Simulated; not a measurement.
This concerns the energy of the reaction as written. Reaction: 2 cell B → cell A. The sign is products less reactants.

Cell A: a slab of Al2O3 (corundum, R-3c) cut along (0001), 20 atoms, hexagonal cell of 4.81 Å (20.0 Å²), symmetry P-3, 6.7 Å thick under 18 Å of vacuum, in-plane vectors held at the crystal's; planes from bottom to top: AlO3 | Al2 | O3 | Al2 | O3 | Al2 | AlO3; each face ends in one Al bound to 3 O at 1.70 Å; spin state with PBE: run without spin, k-point mesh 7×7×1.
```
CELL_PARAMETERS angstrom
      4.80874     0.00000     0.00000
     -2.40437     4.16449     0.00000
      0.00000     0.00000    24.25166
ATOMIC_POSITIONS crystal
  Al 0.00000 0.00000 0.41240
  Al 0.66667 0.33333 0.59937
  Al 0.66667 0.33333 0.49152
  Al 0.33333 0.66667 0.63893
  Al 0.00000 0.00000 0.58760
  Al 0.66667 0.33333 0.36107
  Al 0.33333 0.66667 0.40063
  Al 0.33333 0.66667 0.50848
  O  0.30766 0.98469 0.36486
  O  0.01531 0.32297 0.36486
  O  0.67703 0.69234 0.36486
  O  0.97962 0.33603 0.54582
  O  0.66397 0.64359 0.54582
  O  0.35641 0.02038 0.54582
  O  0.69234 0.01531 0.63514
  O  0.98469 0.67703 0.63514
  O  0.32297 0.30766 0.63514
  O  0.02038 0.66397 0.45418
  O  0.33603 0.35641 0.45418
  O  0.64359 0.97962 0.45418
```

Cell B: a sheet of composition Al4O6 laid out as a (0001) plane of Al2O3 (corundum, R-3c), 10 atoms, hexagonal cell of 4.81 Å (20.0 Å²), symmetry P-31m, 2.8 Å thick under 17 Å of vacuum, in-plane vectors held at the crystal's; planes from bottom to top: AlO3 | Al2 | AlO3; each face ends in one Al bound to 3 O at 1.71 Å; a model cell; spin state with PBE: run without spin, k-point mesh 7×7×1.
```
CELL_PARAMETERS angstrom
      4.80874     0.00000     0.00000
     -2.40437     4.16449     0.00000
      0.00000     0.00000    19.87830
ATOMIC_POSITIONS crystal
  Al 0.00000 0.00000 0.50000
  Al 0.66667 0.33333 0.56998
  Al 0.66667 0.33333 0.43002
  Al 0.33333 0.66667 0.50000
  O  0.31639 0.98306 0.44547
  O  0.01694 0.33333 0.44547
  O  0.66667 0.68361 0.44547
  O  0.01694 0.68360 0.55453
  O  0.31640 0.33334 0.55453
  O  0.66666 0.98306 0.55453
```

All numbers come from an electronic-structure code, plane waves with PAW, the program's default PAW set, cutoff 420 eV, 500 eV for r2SCAN. The structures are at rest with PBE, within the held lattices; other levels are single points on them. HSE06 runs on coarser k-point meshes, mended by the PBE difference between the two meshes. Neutral cells; Fermi-Dirac smearing of at most 0.05 eV in the solids, energies taken to zero width. The lattices are those relaxed with PBE or held as stated, so at other levels the solids can be strained, which adds to the spread. Larger cells are relaxed from a start prepared with the learned potential CHGNet till forces fall under 0.03 eV/Å, which some starts already meet. A dispersion term (D3(BJ), or D4 for r2SCAN) was computed beside these levels and is taken off wherever the name lacks it. No zero-point or thermal terms. Cells are local rest points, mostly with their start's symmetry. No correction for cell size. Cell A has symmetry P-3 and got no random move, so less symmetric positions, which may lie lower, weren't tried. Cell B has symmetry P-31m and got no random move, so less symmetric positions, which may lie lower, weren't tried.

Predict the value from PBE.

-4.41 eV, for 2 cell B → cell A.

What do the other levels give, and how wide is the spread?


```csv
Level,value (eV),less PBE
r2SCAN,-5.09,-0.68
HSE06,-4.82,-0.41
```

The levels span 0.68 eV, from r2SCAN (-5.09) to PBE (-4.41).
